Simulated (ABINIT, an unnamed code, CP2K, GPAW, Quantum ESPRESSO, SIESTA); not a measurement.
**One structure in several programs: HgS (F-43m, 2 atoms in the cell)**

Self-consistent single point.

```yaml
crystal:
  lattice:
    - [0.00000, 2.92363, 2.92363]
    - [2.92363, 0.00000, 2.92363]
    - [2.92363, 2.92363, 0.00000]
  atoms:
    - { symbol: Hg, position: [0.00000, 0.00000, 0.00000] }
    - { symbol: S, position: [0.25000, 0.25000, 0.25000] }
```

All programs got the same cell, k-point mesh and kind of occupations (in the unnamed code's words: kpoints.mp_grid.grid = 13 13 13; scf.occupations.method = fermi_dirac; scf.occupations.width = 0.05 eV); potentials, basis and cutoffs are each program's usual ones.

```csv
code,model,pressure (GPa),k-points,cutoff
ABINIT,"PBE, norm-conserving pseudopotentials (PseudoDojo nc-sr-05 PBE standard)",4.31,84,33 Ha
GPAW,"PBE, GPAW PAW datasets PBE (gpaw-data 1.0.1)",4.95,84,600 eV
Quantum ESPRESSO,"PBE, GBRV 1.5 ultrasoft (PBE) pseudopotentials",4.67,84,40 Ry
CP2K,"PBE, GPW, DZVP-MOLOPT-SR-GTH basis, GTH-PBE potentials (GTH_POTENTIALS)",5.24,1099,grid 500 Ry
SIESTA,"GGA PBE, numerical atomic orbitals TZP, PseudoDojo PBE standard norm-conserving potentials (rewritten from UPF to PSML)",3.34,1099,grid 350 Ry
unnamed code,"PBE, PAW files",4.37,84,default
```

No clean gap comes from ABINIT, GPAW, Quantum ESPRESSO, CP2K, SIESTA and the unnamed code: levels at the Fermi energy touch, overlap or are partly filled at this smearing.

The spread over the programs that give each value: pressure within 1.90 GPa.

The starting cell comes from a database of computed structures (which also holds hypothetical and non-ambient phases and stackings), without a prior relaxation at this level. Its lattice was rescaled by a random factor within 2.5 % of one. On the unnamed code's run: Spin-orbit coupling is off. In the base run, with a pressure of about 4 GPa the cell is away from its equilibrium volume at this level. The run gives no clean gap (levels at the Fermi energy touch, overlap or are partly filled at this smearing), which alone does not show that the compound is a metal.

Problem. Why do the programs differ, and what cannot be compared?

Solution. Differences of this kind can come from the potentials, where these differ, and from what each basis and cutoff leave unconverged. The valence holds different numbers of electrons (ABINIT 26, GPAW 24, Quantum ESPRESSO 18, CP2K 18, SIESTA 26, the unnamed code 26). The zero of total energies and Fermi levels follows the potentials and each program's conventions, so they are not compared here. CP2K and SIESTA use small atom-centred bases, whose incompleteness enters pressures, forces and empty levels differently from a plane-wave cutoff. The unnamed code's pressure is given at a fixed set of plane waves, as the other plane-wave codes print theirs; with its correction for the finite basis it is 4.41 GPa. The programs reduce the same mesh by symmetry to different extents, which changes the work and not the result. In the pressure, SIESTA (by 1.18) lies more than 1 GPa from the median of the plane-wave programs.

Left out of this page: Elk and FLEUR (not drawn, or without a comparable value).

Keys are those of the unnamed code.
